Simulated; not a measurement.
Band offsets of AlP less Si at a (110) junction, both in the zinc blende type on the lattice of Si, plain interfaces, from a 7/7 superlattice relaxed at PBE. Every level ran on that geometry; hybrids on coarser meshes.

Values marked by level come from PBE (plane waves to 420 eV, PAW); HSE06 (plane waves to 420 eV, PAW). Geometries and values that name no level are of the first. Spin–orbit coupling is left out; PBE gaps are too small against experiment. Its k-point mesh 6×5×1, Fermi–Dirac width 0.01 eV. HSE06 ran on meshes of its own (5×4×5, 4×3×1); its edges and gaps are taken over the mesh and over extra points off it, mostly where PBE has its edges.

| level | valence offset (eV) | conduction offset (eV) | alignment |
|---|---|---|---|
| PBE | -0.91 | +0.04 | – |
| HSE06 edges, PBE line-up | ___ | ___ | – |
| HSE06 | ___ | ___ | – |

### Question
What belongs in the gaps?

### Answer

- HSE06 edges, PBE line-up, valence offset (eV): -1.05
- HSE06 edges, PBE line-up, conduction offset (eV): +0.03
- HSE06, valence offset (eV): -1.04
- HSE06, conduction offset (eV): +0.03

Against the last row, PBE's valence offset differs by +0.13 eV and its conduction offset by +0.01 eV (PBE less that row).
